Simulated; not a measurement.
Start of a relaxation of (BeTe)4/(ZnSe)2 zinc blende (001) superlattice on ZnSe:

```xyz
12
Lattice="4.0540 0.0000 0.0000 0.0000 4.0540 0.0000 0.0000 0.0000 16.9249" Properties=species:S:1:pos:R:3 pbc="T T T"
Be     0.0000     0.0000     0.0000
Te     2.0270     0.0000     1.3991
Be     2.0270     2.0270     2.7982
Te     0.0000     2.0270     4.1973
Be     0.0000     0.0000     5.5964
Te     2.0270     0.0000     6.9954
Be     2.0270     2.0270     8.3945
Te     0.0000     2.0270     9.7936
Zn     0.0000     0.0000    11.2097
Se     2.0270     0.0000    12.6427
Zn     2.0270     2.0270    14.0758
Se     0.0000     2.0270    15.5088
```

Method: PBE (plane waves to 420 eV, PAW). Scalar-relativistic, without spin–orbit coupling. Its k-point mesh 6×6×2, Fermi–Dirac width 0.01 eV.

Held fixed: cell quantities a, b, angles; free forces relaxed under 0.02 eV/Å.

Q: What does it relax into, and how much energy is released?

A: The energy falls by 0.310 eV, and the end has space group Pmm2, which the start had and the run cannot lower.

```xyz
12
Lattice="4.0540 0.0000 0.0000 0.0000 4.0540 0.0000 0.0000 0.0000 16.9585" Properties=species:S:1:pos:R:3 pbc="T T T"
Be     0.0000     0.0000    -0.0783
Te     2.0270     0.0000     1.3236
Be     2.0270     2.0270     2.7226
Te     0.0000     2.0270     4.1248
Be     0.0000     0.0000     5.5268
Te     2.0270     0.0000     6.9287
Be     2.0270     2.0270     8.3359
Te     0.0000     2.0270     9.7181
Zn     0.0000     0.0000    11.3905
Se     2.0270     0.0000    12.8274
Zn     2.0270     2.0270    14.2630
Se     0.0000     2.0270    15.7123
```
